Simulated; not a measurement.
Consider TiC in the rock salt structure (space group Fm-3m, No. 225).

```
TiC
1.0
    0.00000     2.16425     2.16425
    2.16425     0.00000     2.16425
    2.16425     2.16425     0.00000
C Ti
1 1
Cartesian
  0.00000   0.00000   0.00000
  2.16425   2.16425   2.16425
```

The other end (x = 1) is TiSn in the rock salt structure (space group Fm-3m, No. 225; a hypothetical phase, not in the database extracts checked): 21.77 Å³/atom, gap zero; this end may not be an ambient phase.

Level of theory: r2SCAN, spin-orbit coupling left out, earlier PAW set.

For the base:

Shortest interatomic distance: 2.164 Å

Modification: Sn replaces 25.0 % of the C, ordered in a cell of 8 atoms (symmetry Pm-3m, held in the relaxation). Every atom sits on a site fixed by this symmetry, so only the cell's size relaxed.

Tabulated Pauling electronegativity and covalent radius: C 2.55, 0.76 Å; Sn 1.96, 1.39 Å.

Starting cell:

```
CELL_PARAMETERS angstrom
     -4.70818     0.00000     0.00000
      0.00000    -4.70818     0.00000
      0.00000     0.00000     4.70818
ATOMIC_POSITIONS crystal
  Sn 0.00000 0.00000 0.00000
  C  0.50000 0.00000 0.50000
  C  0.00000 0.50000 0.50000
  C  0.50000 0.50000 0.00000
  Ti 0.50000 0.50000 0.50000
  Ti 0.00000 0.50000 0.00000
  Ti 0.50000 0.00000 0.00000
  Ti 0.00000 0.00000 0.50000
```

How does this affect the mixing energy and shortest interatomic distance?

The mixing energy amounts to +0.91 eV/atom (to 0.01 eV only: unlike meshes or grids) (against an end that may be hypothetical); the shortest interatomic distance grows by 0.2023 Å to 2.367 Å.

Each cell is one ordered arrangement of few atoms, which overstates ordering effects compared with a random alloy. Stability against distortions was not tested: the atoms could not move off their ideal sites, so the Ti-Sn contacts are as short as the Ti-C ones, and letting the atoms move could lower the mixing energy and change the shortest distance. The final runs are not spin-polarised. The zero or small gap of Ti4SnC3 can change with the level of theory.
